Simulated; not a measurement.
# Thickness series in Tl

Take Tl in the hcp (Mg type) structure (space group P6_3/mmc, No. 194) as the base.

```
Tl
1.0
    3.52070     0.00000     0.00000
   -1.76035     3.04902     0.00000
    0.00000     0.00000     5.60254
Tl
2
Direct
  0.33333   0.66667   0.75000
  0.66667   0.33333   0.25000
```

Cartesian axes are those of the cell as printed.

Free-standing slabs (1 atom(s) a layer) normal to the z axis with 15 Å of vacuum; in-plane cell held at bulk.

The values are results of r2SCAN, PAW, 500 eV (scalar-relativistic without spin-orbit coupling), earlier PAW set, not measurements.

Notes on the quantities. layer's space group: with vacuum.

| change | layer's space group | shortest interatomic distance | thickness between the outermost nuclei |
|---|---|---|---|
| base | – | 3.461 Å | – |
| 1 layer | P6/mmm (No. 191) | 3.521 Å | – |
| 2 layers | P-3m1 (No. 164) | 3.519 Å | 2.87 Å |
| 3 layers | P-6m2 (No. 187) | 3.386 Å | 5.42 Å |
| 4 layers | P-3m1 (No. 164) | 3.323 Å | 8.11 Å |
| 5 layers | P-6m2 (No. 187) | 3.405 Å | 11.02 Å |
| 6 layers | P-3m1 (No. 164) | 3.425 Å | 13.91 Å |
| 7 layers | P-6m2 (No. 187) | 3.392 Å | 16.62 Å |

Stability against distortions was not tested.
